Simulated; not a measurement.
Terminations of the (201) face of litharge SnO against the chemical potential of O. Δμ(O) runs from -2.63 eV (Sn-rich) to 0 (O-rich), a span set by the bulk's formation energy against the elements alone (SnO₂ is left out, though SnO would oxidise to it well before the O-rich end); reservoirs: ½ O2(g), beta tin. Values are surface energies in J/m², without vibrational terms. Labels give the top and bottom planes; other terminations than these are not in the comparison.

The numbers are results of PBE with D3(BJ) dispersion (plane waves to 420 eV, PAW), not measurements.

| Δμ(O) (eV) | Sn / Sn (stoichiometric) | Sn / Sn (excess 2 Sn) |
|---|---|---|
| -2.63 | 0.61 | 0.99 |
| -2.11 | 0.61 | 1.20 |
| -1.58 | 0.61 | 1.42 |
| -1.05 | 0.61 | 1.63 |
| -0.53 | 0.61 | 1.85 |
| 0.00 | 0.61 | 2.06 |
